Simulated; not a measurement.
The parent structure is CdGa2Se4 (space group I-4, No. 82; a = 5.726 Å, c = 10.781 Å). Axes: x, y, z lie along a, b, c of the conventional cell.

Method: PBEsol, no SOC.

Now apply this change: an isotropic linear strain of +1.50 %; the atoms relax in the strained cell.

Q: Predict the stress tensor and what it implies for the stiffness.

A: Stress of the strained cell less that of the base (GPa, compression positive):
```
  -1.42    0.00    0.00
   0.00   -1.42    0.00
   0.00    0.00   -1.54
```

Then B = −ΔP/(ΔV/V₀) with ΔV/V₀ = 0.0457 gives secant stiffness values (nonlinear terms included at this strain): B (at held cell shape, above the free-shape value) ≈ 32 GPa.

As a check, the harmonic strain energy −½ V₀ Δσ:ε is 5.2 meV/atom; the computed energy rise is 5.5 meV/atom.

No phonon test of stability was made.
